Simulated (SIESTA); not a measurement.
SIESTA run on Te2Mo3WS6 (P3m1, 12 atoms in the cell): self-consistent single point.

Method of the run: LDA PW92+U, numerical atomic orbitals DZP, PseudoDojo LDA standard norm-conserving potentials (rewritten from UPF to PSML) (SIESTA).

```xyz
12
Lattice="3.3562 0.0000 0.0000 -1.6781 2.9065 0.0000 0.0000 0.0000 38.9979" Properties=species:S:1:pos:R:3 pbc="T T T"
Te     0.0000     0.0000    16.3350
Te     0.0000     0.0000    20.3023
Mo     1.6781     0.9688     3.6596
Mo     0.0000     0.0000    10.9728
Mo     0.0000     0.0000    25.6606
W      1.6781     0.9688    18.3189
S      1.6781     0.9688    12.5464
S      1.6781     0.9688    27.2369
S      0.0000     0.0000     2.0825
S      0.0000     0.0000     5.2355
S      1.6781     0.9688     9.3977
S      1.6781     0.9688    24.0835
```

Reference input (self-consistent single point, DFT, LDA PW92, numerical atomic orbitals DZP, PseudoDojo LDA standard norm-conserving potentials (rewritten from UPF to PSML)): XC.functional = LDA; XC.authors = PW92; potentials = PseudoDojo LDA standard; PAO.BasisSize = DZP; PAO.EnergyShift = 0.005 Ry; MeshCutoff = 300 Ry; kgrid.MonkhorstPack = 5 5 1; OccupationFunction = FD; ElectronicTemperature = 100 meV; MaxSCFIterations = 150; SCF.Mixer.Method = Pulay; SCF.Mixer.Weight = 0.25. This run's input differs from it in these lines:

```diff
@@ -46,2 +46,11 @@
 ElectronicTemperature        100.0 meV
+DFTU.ProjectorGenerationMethod 2
+DFTU.CutoffNorm              0.9
+DFTU.FirstIteration          true
+%block DFTU.proj
+  W 1
+  n=5 2
+  4.00 0.00
+  0.00 0.00
+%endblock DFTU.proj
```

The program printed (abridged):

```
        iscf     Eharris(eV)        E_KS(eV)     FreeEng(eV)     dDmax    Ef(eV) dHmax(eV)
   scf:    1   -15156.684017   -15259.078153   -15259.084693  1.785910 -3.028143 22.815734
   scf:    2   -15008.969085   -15219.970434   -15220.133275  0.766300 -5.146935 69.766560
   scf:    3   -15289.765544   -15286.367045   -15286.465428  0.437724 -5.324723 24.615606
   scf:    4   -15128.439784   -15248.247255   -15248.418522  0.492302 -4.784706 67.598754
   scf:    5   -15302.279260   -15302.162242   -15302.174767  0.442152 -4.501092  4.755783
   scf:    6   -15302.967293   -15302.677291   -15302.693306  0.048513 -4.450305  2.762850
   [... lines left out ...]
hubbard_term: recalculating local occupations   15
hubbard_term: maximum change in local occup.    0.000973
   scf:   25   -15302.998231   -15302.998223   -15303.046933  0.000041 -4.472081  0.001952
hubbard_term: recalculating local occupations   16
hubbard_term: maximum change in local occup.    0.000972
   scf:   26   -15302.998277   -15302.998270   -15303.046973  0.000041 -4.472054  0.001837
hubbard_term: recalculating local occupations   17
hubbard_term: maximum change in local occup.    0.000986
   scf:   27   -15302.998295   -15302.998299   -15303.047005  0.000071 -4.471975  0.000930
SCF Convergence by DM+H criterion
max |DM_out - DM_in|         :     0.0000707319
max |H_out - H_in|      (eV) :     0.0009296122
DFT+U population converged by dTol_pop criteria:
max |pop(DFT+U)_i - pop(DFT+U)_j|:     0.0009858330
SCF cycle converged after 27 iterations

Using DM_out to compute the final energy and forces
hubbard_term: recalculating local occupations   18
hubbard_term: maximum change in local occup.    0.000986
hubbard_term: recalculating Hamiltonian and forces

siesta: E_KS(eV) =           -15302.9989

siesta: E_KS - E_eggbox =    -15302.9989

siesta: Atomic forces (eV/Ang):
     1    0.000009   -0.000005    1.021868
     2    0.000009   -0.000005   -1.016790
     3   -0.000020    0.000012    0.002222
     4    0.000024   -0.000013   -0.008782
     5    0.000024   -0.000013   -0.027270
   [... lines left out ...]
siesta: FreeEng =    -15303.047578
   [... lines left out ...]

siesta: Cell volume =        380.416533 Ang**3

siesta: Pressure (static):
siesta:                Solid            Molecule  Units
siesta:          -0.00057504         -0.00038727  Ry/Bohr**3
siesta:          -0.05279790         -0.03555791  eV/Ang**3
siesta:         -84.59156296        -56.97004784  kBar

siesta: Electric dipole (a.u.)  =    0.000000    0.000000    0.058291
siesta: Electric dipole (Debye) =    0.000000    0.000000    0.148160
```

The run converged in 27 iterations. Against the reference run the pressure hardly changes (-8.53 to -8.46 GPa), the largest force stays at 1.394 eV/Å and the gap on the mesh moves little (0.496 to 0.499 eV). The 5 × 5 mesh misses the K point, where band edges of such layers often lie, so the true gap may be smaller and respond differently to U.

The starting cell comes from a database of computed structures (which also holds hypothetical and non-ambient phases and stackings), without a prior relaxation at this level. Its lattice was rescaled by a random factor within 2.5 % of one. Spin-orbit coupling is off. Spin polarisation is off. The U value is a test value, and with U on an open shell several self-consistent states can exist. Values carry the incompleteness of an atom-centred basis. The cell holds a stack of four layers and a vacuum gap, so the pressure of about -8 GPa is averaged over the vacuum too: it shows strained layers, not the distance from a bulk equilibrium volume. Forces in this geometry exceed 1 eV/Å.

Cost on one core of a shared machine: roughly 3 min.
